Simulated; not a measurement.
# HgSe: uniaxial strain ε_zz = +2.00 %

Start from HgSe in the zinc blende structure (space group F-43m, No. 216; a = 6.260 Å). Axes: x, y, z lie along the cube axes.

It is then changed as follows: the cell is stretched by 2.00 % along z with no lateral relaxation, atoms relaxed at fixed cell.

The values are results of PBE (PAW, without spin-orbit coupling), not measurements. k-mesh 13×13×13 (Γ-centred); smearing 0.05 eV (Fermi–Dirac).

The volume per atom rises by 0.613 Å³ to 31.28 Å³ and the shortest interatomic distance grows by 0.0344 bohr to 5.157 bohr. The energy rises by 2.0 meV/atom and the pressure (mean of the normal stresses, compression positive) goes from zero to -0.8 GPa. The band gap is still zero and the stress (xx, yy, zz, yz, xz, xy; compression positive) comes out as (-0.7, -0.7, -1.0, 0.0, 0.0, 0.0) GPa (rough).

Final structure:

```
HgSe
1.0
    0.00000     3.12999     3.19259
    3.12999     0.00000     3.19259
    3.12999     3.12999     0.00000
Hg Se
1 1
Direct
  0.00000   0.00000   0.00000
  0.75000   0.75000   0.75000
```

Without a gap, meshes like the base's 13×13×13 leave anisotropic stresses uncertain by several tenths of a GPa, and small strain energies with them. Spin-orbit coupling, missing from the scalar runs, can matter with Hg. Stability against distortions was not tested. All final runs are without spin polarisation. The zero or small gap of HgSe can change with the level of theory.
